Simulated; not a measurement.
Defect: Br vacancy in orthorhombic CsSnBr3, charge state +1. The step: one Br atom jumps into the vacancy from a nearby Br site; the atom moves 3.87 Å along (-0.08, 0.05, 0.46) of the unit cell; the moving atom starts with neighbours Sn at 2.79, Sn at 3.22 Å and ends with Sn at 2.89, Sn at 3.09 Å. DFT values are from the program (plane-wave PAW, 420 eV unless said) in a cell of 80 host sites, spin-restricted, static, with no finite-size correction. The charge state is imposed; whether it is stable for some Fermi level was not computed. Forms of the defect that were not tried may lie lower. For the PBE band: the program found a first-order saddle point.

| Level | Forward barrier (eV) | Cost of the band or of the saddle's single point |
|---|---|---|
| CHGNet universal potential (has no charge state), its own band | 0.08 | - |
| PBE, one k-point at (0.250, 0.250, 0.250), band relaxed | 0.19 | about 11 core-hours (a rough figure) |
| PBE, a 2×2×2 k-point mesh shifted by half a step, same geometries | 0.20 | roughly 26 core-minutes |
| r2SCAN at 500 eV, one k-point at (0.250, 0.250, 0.250), same geometries | … | roughly 15 core-minutes |

Q: What belongs in the gaps?

A: 
- r2SCAN at 500 eV, one k-point at (0.250, 0.250, 0.250), same geometries, Forward barrier (eV): 0.22

The program is an electronic-structure code.
